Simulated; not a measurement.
Consider this model of amorphous silicon (Si192).

```xyz
192
Lattice="15.4378 -0.1383 0.3412 -0.1383 15.4681 -0.5176 0.3412 -0.5176 15.6694" Properties=species:S:1:pos:R:3 pbc="T T T"
Si     6.6616     4.2692    12.3583
Si     6.2064     9.3082    12.0664
Si    13.2706    14.3163     8.5315
Si     0.9286    14.5085     6.7580
Si     9.7840    14.4913     9.7174
Si    10.4471     4.2234    10.3155
Si     0.9632    11.7746     2.6977
Si     0.8656     5.0656     5.4575
Si    13.9762     4.8222     0.5497
Si     0.5954     1.4719    15.1720
Si     7.2427     6.0705    10.7036
Si    11.8468     8.3002     5.5074
Si    12.5353    15.0539     2.1296
Si     7.3047     3.0123     6.8489
Si     6.0990    14.7152     5.6298
Si     7.9268    11.3695     9.2030
Si     9.3724     6.4334    13.5159
Si     9.8274     9.9772     9.1864
Si     0.2103     1.2348     6.8554
Si    12.0043     2.1653     7.1194
Si     7.9944    13.2331    10.5465
Si    11.4486    11.8946     2.4809
Si    11.6328    12.4126     4.7207
Si    14.2698    14.0747    10.6382
Si     3.2667    12.2591    12.7377
Si    11.0438    14.7808    11.7529
Si    15.4198     7.1469    10.6462
Si     2.7722    11.8816     4.1306
Si    13.5512     2.3205    12.9536
Si     8.3374     5.4567     4.5005
Si     1.4945     8.7540     6.8355
Si     4.8768    12.5457    14.3989
Si     3.9996     7.7953     1.9978
Si    14.8307     9.9472     3.3116
Si     7.5705    13.5566     1.0696
Si     0.4396    12.5265    10.7779
Si     6.6700     5.6875     0.7329
Si    13.4101     3.7654     5.9813
Si    14.7657     5.4219     9.1219
Si    12.0900     1.7833     2.0512
Si    12.1963     7.6773    10.2158
Si    14.8790     5.6628     2.5750
Si     2.4565     9.6000     8.7955
Si     6.5293    10.8968    13.8666
Si     3.7947     8.6207    11.9781
Si     1.4786     3.2008     6.7909
Si     4.0512     1.7144     8.4431
Si     1.9994     6.1367    14.4923
Si     6.8984     3.6025     4.6025
Si    14.3541     5.8875     6.8770
Si     4.6367    15.0171     8.5448
Si     0.2367    12.6012    14.9560
Si     6.0697     8.5029     2.8136
Si     2.5642    13.9606     8.3282
Si     8.4361    11.2001    15.2130
Si     9.0000    -0.0172     0.6079
Si     5.9811    14.6257    14.1815
Si     9.4261     8.5798     7.3173
Si     2.8587     0.0967     2.1087
Si     4.4883     5.8265     5.9376
Si    13.6496     9.7269    13.5166
Si    13.6709     1.0987     8.4092
Si     6.3043     2.0612    13.6291
Si     3.9547     7.2131    13.7616
Si     1.1658     4.4324     3.1828
Si     5.7313     3.3487     8.5124
Si    11.9647    12.7213    15.1003
Si     4.5690     3.7904     4.8149
Si    10.3172    11.6432    13.8662
Si     3.3941     0.3615     4.4429
Si    12.0484     4.7928    15.7080
Si    14.1542     2.6655     1.4827
Si     1.0124     0.1495    13.2833
Si     8.3042     3.9756     0.5367
Si    10.4121    13.9232     6.0840
Si    12.3046     7.0950    15.5432
Si     7.5729    11.6308     6.9272
Si    10.0230    10.0694     2.1497
Si     8.4149     9.9257     5.6067
Si     5.4708    13.6444     2.1935
Si     3.1113     4.5641    11.5609
Si     0.5590     0.1789     2.3005
Si     5.1852    10.9246     0.2388
Si    10.2608     8.7471    11.1156
Si     4.4099     5.5914     1.3411
Si     2.2942     8.0805     3.5527
Si     3.4984     2.3617    10.8190
Si    11.5530     7.1608     3.5401
Si     2.6411     9.8105     5.1305
Si    13.1111    -0.0760     4.8882
Si     4.4111    12.2728    10.6745
Si     3.4454     2.1354     6.0867
Si    14.7441     6.1806    12.6899
Si     8.3628     1.2831    12.8088
Si    13.0527    14.7432    14.4019
Si    11.7239    11.0674     8.3195
Si     7.5670     7.2553     7.8705
Si     0.2617     8.0286     2.2874
Si     1.1772    13.3301    12.8870
Si     2.1735    10.1453    12.7791
Si     7.9603     4.7341    14.3073
Si     7.3480     0.8868    10.7084
Si    10.0283     2.9339    12.4374
Si     7.8524     0.7418     6.8194
Si    11.4948     1.7558    10.8025
Si    13.7812    13.3294     5.1173
Si     9.3655     6.6362     2.7678
Si    14.2979     7.6547    14.4722
Si     1.0602     4.8158    12.6941
Si     2.1345    14.0096     4.8763
Si    13.6183     2.6596    10.2250
Si     6.7611     6.5066     5.8500
Si     3.6537     2.0965     1.2509
Si     4.6881     5.1010    13.2093
Si    11.0460     4.7617    13.5324
Si     8.2299     7.7856    11.9143
Si     1.5989    12.1084     0.5439
Si    14.2241     9.0960    10.2272
Si     0.1984    13.8715     3.3841
Si    12.8655    13.4265    12.4103
Si    13.8330     9.6446     5.3878
Si    11.0559     0.5578     5.7018
Si    15.0693     0.7534    11.8798
Si    11.3128     9.7323    12.9768
Si     5.0759    12.0013     3.8363
Si    11.4403     1.3554    13.5254
Si     8.6695     9.5715     0.3362
Si     5.7007     0.0939     4.0353
Si     0.3795     2.9717    10.7789
Si     4.2673    13.6465     6.6305
Si    10.1561     4.7525     1.6657
Si     8.4331    11.0662     3.5218
Si     4.6998     9.4864     6.2510
Si     3.4949     4.4664    15.1328
Si     3.0860     1.1379    12.8551
Si    11.3799     0.5952    15.7454
Si    11.1836    13.3518     8.2478
Si     5.4046    11.6895     6.1713
Si    14.6022     8.4060     7.1524
Si     0.3947     8.3133    -0.0657
Si     3.5564    13.4154     0.8311
Si     2.4031     6.8675     5.6131
Si     7.7401     7.6717     1.4469
Si     6.5149     8.6568     5.0782
Si    10.3331     4.6070     5.4715
Si    13.0337     4.6338    12.3444
Si     8.1423    13.4505     5.6339
Si    10.6575    13.8488     1.5437
Si     3.8233     9.0556     0.0128
Si     9.3537    13.1956    12.4458
Si     1.1593     4.1137     8.9073
Si     8.9624     0.3961     4.6888
Si     8.8845     0.6862     8.9382
Si     9.0289     5.7970     9.1081
Si    15.2637     3.2238    14.3599
Si     5.6791     1.6985     0.1963
Si    10.9732     7.0047     8.3084
Si     0.0930     2.3746     2.9701
Si    12.0205     6.1328     6.3994
Si     9.2517     4.0854     7.4927
Si    14.2773    14.8837     0.5168
Si     4.7370     9.1610     8.5888
Si     2.8028     5.6657     9.5345
Si     8.8128    13.5564     3.1213
Si    12.9446     5.1270     3.9108
Si     2.3783    11.9220     9.4917
Si    12.5938     5.2314    10.1314
Si     3.4888     3.9666     2.7351
Si    15.3511    10.2665    12.0074
Si     5.6852     7.1128     9.2432
Si     2.3019     7.8189    10.2945
Si     4.6287     5.3478     8.1984
Si    14.4894     1.7395     5.2835
Si    14.5627    12.8333     7.2929
Si    13.2675    10.6448     1.7781
Si    10.5246     8.1516    14.5245
Si    14.0423    10.4822     8.2732
Si    13.7478    11.1480    15.3360
Si    11.9547     8.7147     1.8885
Si     5.8857     2.7054    10.7442
Si     5.1601     0.1035    12.8152
Si     6.3020    10.7481     2.3576
Si     7.3878     1.6540     3.4952
Si     2.1472     9.5812    15.0831
Si     2.8256     2.2377    15.0173
Si     8.2619    14.8096    13.6446
Si    11.7290    10.5326     6.0438
Si     7.7242     1.8434     1.2269
Si    10.3839     2.4316     8.7421
Si     5.9401    10.5305    10.0815
Si    11.2250     3.5901     3.3838
Si     5.8116    14.3120    10.4776
```

Level of theory: PBE, scalar-relativistic without spin-orbit coupling (plane waves to 420 eV, PAW).

Preparation: random packing, a CHGNet melt and quench, and a DFT relaxation. The hot cell started wider than the set density and was brought back towards it in steps. It is the lowest in DFT energy of 4 quenches. It is a model cell: composition and starting density were chosen by hand, and all elements were melted together. No dispersion term was used. Its density started from a set value of 2.40 and ended at 2.40 g/cm³. The simulated quench (nominally 120 K/ps over its main leg) is rapid and tends to freeze in more defects than a deposited or slowly cooled glass has. A cell of this size samples the disorder only roughly. The volume was held where the preparation left it and the shape relaxed, at a PBE pressure of 3.1 GPa. Stress components on the final sampling reach 3.1 GPa. On a 2×2×2 Γ-centred mesh force components of up to 0.15 eV/Å stay, since the relaxation ran on the zone centre alone.

Neighbours within Si-Si 2.64 Å count as bonded.

Q: Give the coordination numbers, mean bond lengths and angles.

A: 
```json
{
  "Mean coordination of Si": "4.01 (5 with 3, 180 with 4, 7 with 5)",
  "Mean Si-Si bond": "2.364 Å (spread 0.054 Å, 385 counted)",
  "Bond angle at Si": "mean 108.5°, spread 15.4°"
}
```

Q: Which atoms depart from the most common coordination of their element?

A: Si1 has 5 (Si114 2.30 Å, Si180 2.38 Å, Si101 2.39 Å, Si11 2.51 Å, Si63 2.57 Å); Si50 has 5 (Si39 2.33 Å, Si159 2.39 Å, Si8 2.43 Å, Si38 2.49 Å, Si139 2.55 Å); Si83 has 3 (Si149 2.32 Å, Si44 2.33 Å, Si182 2.40 Å; Si32 at 2.70 Å just beyond); Si103 has 5 (Si115 2.36 Å, Si94 2.37 Å, Si126 2.38 Å, Si105 2.49 Å, Si6 2.52 Å); Si105 has 3 (Si111 2.38 Å, Si189 2.44 Å, Si103 2.49 Å; Si6 at 2.72 Å just beyond; Si126 at 2.75 Å just beyond); Si111 has 3 (Si105 2.38 Å, Si129 2.38 Å, Si62 2.39 Å; Si29 at 2.75 Å just beyond); Si120 has 3 (Si24 2.35 Å, Si26 2.36 Å, Si95 2.39 Å); Si129 has 3 (Si151 2.33 Å, Si123 2.34 Å, Si111 2.38 Å; Si109 at 2.74 Å just beyond); Si154 has 5 (Si160 2.36 Å, Si97 2.41 Å, Si11 2.41 Å, Si157 2.42 Å, Si6 2.44 Å); Si164 has 5 (Si35 2.40 Å, Si148 2.44 Å, Si152 2.54 Å, Si132 2.55 Å, Si147 2.60 Å); Si189 has 5 (Si20 2.31 Å, Si153 2.31 Å, Si160 2.36 Å, Si6 2.39 Å, Si105 2.44 Å); Si192 has 5 (Si181 2.35 Å, Si51 2.37 Å, Si21 2.44 Å, Si91 2.48 Å, Si102 2.49 Å).
